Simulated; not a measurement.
Starting geometry of a relaxation of a model of amorphous Si14Zr8O44, as a machine-learned potential (CHGNet) left it. It is a model cell: composition and starting density were chosen by hand, and all elements were melted together.

```yaml
crystal:
  lattice:
    - [9.72789, 0.00000, 0.00000]
    - [0.00000, 9.72789, 0.00000]
    - [0.00000, 0.00000, 9.72789]
  atoms:
    - { symbol: Si, position: [0.33280, 0.34596, 0.94894] }
    - { symbol: Si, position: [0.97310, 0.87508, 0.33484] }
    - { symbol: Si, position: [0.02742, 0.13659, 0.95031] }
    - { symbol: Si, position: [0.95591, 0.69283, 0.08324] }
    - { symbol: Si, position: [0.12402, 0.73280, 0.80308] }
    - { symbol: Si, position: [0.20112, 0.09481, 0.41460] }
    - { symbol: Si, position: [0.62815, 0.14875, 0.46079] }
    - { symbol: Si, position: [0.83678, 0.36734, 0.45175] }
    - { symbol: Si, position: [0.58396, 0.52838, 0.86451] }
    - { symbol: Si, position: [0.68071, 0.96659, 0.23504] }
    - { symbol: Si, position: [0.31329, 0.65660, 0.29352] }
    - { symbol: Si, position: [0.62807, 0.91475, 0.68201] }
    - { symbol: Si, position: [0.41708, 0.78269, 0.86031] }
    - { symbol: Si, position: [0.72941, 0.06936, 0.94827] }
    - { symbol: Zr, position: [0.25798, 0.90967, 0.14990] }
    - { symbol: Zr, position: [0.25947, 0.05109, 0.77189] }
    - { symbol: Zr, position: [0.80171, 0.39144, 0.07866] }
    - { symbol: Zr, position: [0.85953, 0.63960, 0.58702] }
    - { symbol: Zr, position: [0.13114, 0.39703, 0.68674] }
    - { symbol: Zr, position: [0.11377, 0.36979, 0.21936] }
    - { symbol: Zr, position: [0.59104, 0.66887, 0.15863] }
    - { symbol: Zr, position: [0.48809, 0.46418, 0.51970] }
    - { symbol: O, position: [0.26793, 0.08704, 0.56882] }
    - { symbol: O, position: [0.14963, 0.03851, 0.00850] }
    - { symbol: O, position: [0.27970, 0.32279, 0.10504] }
    - { symbol: O, position: [0.47517, 0.43653, 0.95085] }
    - { symbol: O, position: [0.77648, 0.21947, 0.50191] }
    - { symbol: O, position: [0.72669, 0.49885, 0.48187] }
    - { symbol: O, position: [0.20777, 0.43014, 0.87016] }
    - { symbol: O, position: [0.28547, 0.68456, 0.82840] }
    - { symbol: O, position: [0.19733, 0.53913, 0.29704] }
    - { symbol: O, position: [0.84075, 0.96059, 0.28349] }
    - { symbol: O, position: [0.45885, 0.59461, 0.35611] }
    - { symbol: O, position: [0.98291, 0.52942, 0.10788] }
    - { symbol: O, position: [0.36717, 0.70561, 0.13522] }
    - { symbol: O, position: [0.05187, 0.61830, 0.69911] }
    - { symbol: O, position: [0.36392, 0.20728, 0.85971] }
    - { symbol: O, position: [0.14140, 0.24930, 0.38712] }
    - { symbol: O, position: [0.61297, 0.00454, 0.54316] }
    - { symbol: O, position: [0.51396, 0.26606, 0.49107] }
    - { symbol: O, position: [0.66055, 0.02317, 0.80393] }
    - { symbol: O, position: [0.54667, 0.69005, 0.92593] }
    - { symbol: O, position: [0.65269, 0.47940, 0.18597] }
    - { symbol: O, position: [0.37006, 0.91393, 0.95176] }
    - { symbol: O, position: [0.70971, 0.22762, 0.99256] }
    - { symbol: O, position: [0.95060, 0.42187, 0.56650] }
    - { symbol: O, position: [0.79366, 0.71914, 0.10192] }
    - { symbol: O, position: [0.08469, 0.18758, 0.79315] }
    - { symbol: O, position: [0.66329, 0.97155, 0.06797] }
    - { symbol: O, position: [0.93385, 0.74645, 0.43528] }
    - { symbol: O, position: [0.62093, 0.11041, 0.29771] }
    - { symbol: O, position: [0.07024, 0.98639, 0.40861] }
    - { symbol: O, position: [0.04063, 0.80576, 0.18988] }
    - { symbol: O, position: [0.99313, 0.26540, 0.05235] }
    - { symbol: O, position: [0.89349, 0.03969, 0.92879] }
    - { symbol: O, position: [0.02828, 0.73521, 0.93945] }
    - { symbol: O, position: [0.29185, 0.44262, 0.58096] }
    - { symbol: O, position: [0.55337, 0.53129, 0.70243] }
    - { symbol: O, position: [0.74307, 0.50035, 0.90196] }
    - { symbol: O, position: [0.73807, 0.78754, 0.66578] }
    - { symbol: O, position: [0.60050, 0.83005, 0.28667] }
    - { symbol: O, position: [0.89170, 0.36037, 0.29468] }
    - { symbol: O, position: [0.47202, 0.85274, 0.71586] }
    - { symbol: O, position: [0.29858, 0.05970, 0.27947] }
    - { symbol: O, position: [0.26059, 0.80273, 0.34677] }
    - { symbol: O, position: [0.13248, 0.88596, 0.74189] }
```

All values below come from PBE, scalar-relativistic without spin-orbit coupling (plane waves to 420 eV, PAW). Sampling: the zone centre alone; Fermi-Dirac width 0.02 eV; no spin polarisation. The cell may change its volume and shape.

Neighbours within Si-Si 2.60 Å, Si-Zr 2.93 Å, Si-O 1.92 Å, Zr-Zr 3.41 Å, Zr-O 2.64 Å, O-O 1.58 Å count as bonded. Two cations that share two anions don't count as bonded, nor two that share one unless they lie closer than Si-Si 2.38 Å, Si-Zr 2.85 Å, Zr-Zr 3.32 Å.

Q: What does the relaxation do?

A: The energy falls by 5 meV/atom in 9 steps, and the largest force component goes from 0.53 to 0.011 eV/Å. The calculation finished and met its thresholds. The volume changes by +0.1 %, to 921.9 Å³ (the energy change holds a step of up to some meV/atom where a fresh plane-wave basis is taken at the new cell). Stress components of up to 0.1 GPa stay. Mean coordination at one set of cut-offs (metal atoms count anions alone where O, N, F or Cl are present): Si 4.00 to 4.00, Zr 5.62 to 5.62, O 2.30 to 2.30.

Q: How do the atoms move (Å, apart from the cell's own change and a common shift)?

A: 
```csv
atom,dx,dy,dz
O56,0.14,0.07,0.04
O39,0.13,0.01,0.06
O61,0.08,-0.03,0.11
O31,0.06,-0.06,-0.10
O40,0.07,0.00,0.10
O26,0.00,-0.08,-0.09
O38,-0.04,-0.04,-0.11
O66,0.05,-0.04,-0.10
Zr21,0.07,0.09,0.01
O58,0.00,0.10,-0.06
O60,0.04,-0.01,0.11
O65,-0.05,-0.07,-0.07
Si10,0.00,0.01,0.11
O49,-0.05,0.02,0.09
O44,-0.09,-0.06,-0.03
Si7,0.07,0.03,0.07
Si12,0.05,-0.01,0.08
Zr18,-0.04,-0.03,0.08
O37,-0.05,-0.02,-0.08
O50,-0.07,-0.01,0.07
Zr20,0.00,0.02,-0.09
O47,0.01,0.05,-0.08
O55,-0.03,0.03,0.08
O35,0.08,0.04,0.00
O36,-0.06,-0.04,0.06
O43,0.00,0.08,-0.04
Si14,-0.02,0.03,0.08
Zr16,-0.08,-0.02,0.02
O23,-0.06,0.07,-0.01
O41,-0.01,-0.01,0.08
O45,-0.01,0.02,0.08
O59,-0.01,-0.02,-0.08
O64,-0.03,-0.06,-0.04
Si1,0.00,-0.04,-0.06
O46,0.05,0.04,-0.04
O30,0.02,-0.04,-0.06
O51,0.01,0.01,0.07
O27,0.05,0.04,0.02
O48,-0.05,0.02,-0.05
O54,-0.02,0.04,-0.05
O32,0.00,0.04,0.05
O34,-0.04,0.03,-0.05
O25,-0.01,-0.05,-0.04
O57,0.01,-0.05,-0.04
O24,-0.02,0.02,-0.06
Zr15,-0.05,-0.04,0.00
O53,-0.05,0.01,0.02
Si11,0.02,-0.04,-0.03
Si5,0.03,-0.02,-0.04
Si2,-0.03,-0.01,0.05
O62,-0.02,0.03,-0.04
Si3,-0.04,0.03,-0.01
O63,0.05,0.00,0.01
Si6,-0.03,-0.01,-0.04
Si8,0.03,0.04,0.00
O42,-0.01,-0.05,0.01
O29,-0.01,-0.02,-0.04
Si13,-0.01,-0.04,0.00
O28,0.03,0.01,0.02
Zr19,0.01,-0.02,-0.03
Si4,0.00,0.04,-0.01
O52,0.00,-0.04,-0.01
Si9,-0.01,-0.01,-0.03
O33,0.00,0.00,0.04
Zr22,0.00,-0.03,0.02
Zr17,-0.02,0.03,0.00
```
